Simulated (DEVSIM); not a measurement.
Device: Ti/Ta2O5/p-Ge capacitor, at 300 K.

| layer (left to right) | material | thickness (nm) | Na (cm⁻³) |
|---|---|---|---|
| 1 | Ta2O5 | 15.0 | - |
| 2 | Ge | 1800 | 1.1e17 |

Metal gate on the left, work function 4.33 eV. Fixed charge at the semiconductor interface 0 cm⁻² (in units of +e); no interface traps.

This is a model device: material constants are rounded textbook-type values typed into the input, and sizes, dopings and lifetimes were drawn at random. Values at 300 K; Nc and Nv go as T^1.5, mobilities as T to minus their exponent, the gap by Varshni's rule with the affinity fixed.

| parameter | Ta2O5 | Ge |
|---|---|---|
| gap (eV) | 4.4 | 0.664 |
| affinity (eV) | 3.3 | 4 |
| permittivity | 24 | 16 |
| Nc (cm⁻³) | - | 1.04e19 |
| Nv (cm⁻³) | - | 6e18 |
| Varshni α (eV/K) | - | 0.000477 |
| Varshni β (K) | - | 235 |

Simulated with DEVSIM: 1D Poisson equation in equilibrium, Boltzmann statistics, complete ionisation; no quantum confinement or tunnelling. Metal contacts follow the ideal Schottky-Mott rule: no Fermi-level pinning, no interface dipoles.

The temperature was swept, all else fixed.

| temperature (K) | flat-band voltage (V) | minimum of the low-frequency capacitance (μF/cm²) | threshold voltage (band bending 2φF) (V) |
|---|---|---|---|
| 250 | -0.27 | 0.159 | 0.35 |
| 300 | -0.23 | 0.177 | 0.32 |
| 350 | -0.19 | 0.201 | 0.28 |
| 400 | -0.14 | 0.235 | 0.24 |
| 450 | -0.09 | 0.293 | 0.20 |
| 500 | -0.05 | 0.373 | 0.16 |

From the first row to the last the flat-band voltage goes from -0.27 to -0.05. From the first row to the last the minimum of the low-frequency capacitance goes from 0.159 to 0.373.
